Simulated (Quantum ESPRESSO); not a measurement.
**Variants of one calculation on LaTmO2 (R-3m, 4 atoms in the cell)**

```
CELL_PARAMETERS angstrom
      1.72079     0.99350     6.01715
     -1.72079     0.99350     6.01715
      0.00000    -1.98699     6.01715
ATOMIC_POSITIONS crystal
  La 0.00000 0.00000 0.00000
  Tm 0.50000 0.50000 0.50000
  O  0.23033 0.23033 0.23033
  O  0.76967 0.76967 0.76967
```
Moments meant for the start (each program seeds them in its own way; μB, in the order of the atoms La Tm O O): 0.0 2.0 0.0 0.0.

Base run A: Quantum ESPRESSO with PBEsol, SSSP 1.1.2 efficiency (PBE) pseudopotentials, self-consistent single point.

Its settings: ecutwfc = 55 Ry; ecutrho = 440 Ry; occupations = smearing; smearing = cold; degauss = 0.0073499 Ry; nspin = 2; input_dft = pbesol; potentials = {La: La.GGA-PBE-paw-v1.0.UPF, Tm: Tm.GGA-PBE-paw-v1.0.UPF, O: O.pbe-n-kjpaw_psl.0.1.UPF}; K_POINTS = automatic 6 6 6 0 0 0; conv_thr = 1e-10 Ry; mixing_beta = 0.4.

The starting cell comes from a database of computed structures (which also holds hypothetical and non-ambient phases and stackings), without a prior relaxation at this level. Its lattice was rescaled by a random factor within 2.5 % of one. With one magnetic atom in the cell only a parallel order is possible. With U or open f shells several self-consistent states can exist. The f electrons are in the valence without U or exact exchange, which can misplace them near the Fermi level. Spin-orbit terms, which matter for f shells, are left out. In the base run, with a pressure of about -3 GPa the cell is away from its equilibrium volume at this level. In the base run, forces exceed 1 eV/Å.

ΔF is the free energy per atom less that of run A. A dash stands where there is no value to compare (another energy zero or no entropy term, no result, no spin, no clean gap, or a mesh too coarse for one). 

Run A gave: pressure (GPa) -3.32; largest force (eV/Å) 1.167; ending converged.

Runs:
- B: nspin: 2 → default
- C: parallel starting moments (0 0.1 0 0 μB)

Task: What does run B change against A?

Result: The free energy goes up by 82.3 meV/atom, the pressure goes from -3.32 to -4.10 GPa, the largest force goes from 1.167 to 1.401 eV/Å and the net moment of 0.39 μB/atom is absent without spin.

Task: What does run C change against A?

Result: The run ended unconverged after 100 iterations.

| run | ΔF (meV/atom) | pressure (GPa) | largest force (eV/Å) | ending |
|---|---|---|---|---|
| A | 0.00 | -3.32 | 1.167 | converged |
| B | 82.3 | -4.10 | 1.401 | converged |
| C | – | – | – | not converged |
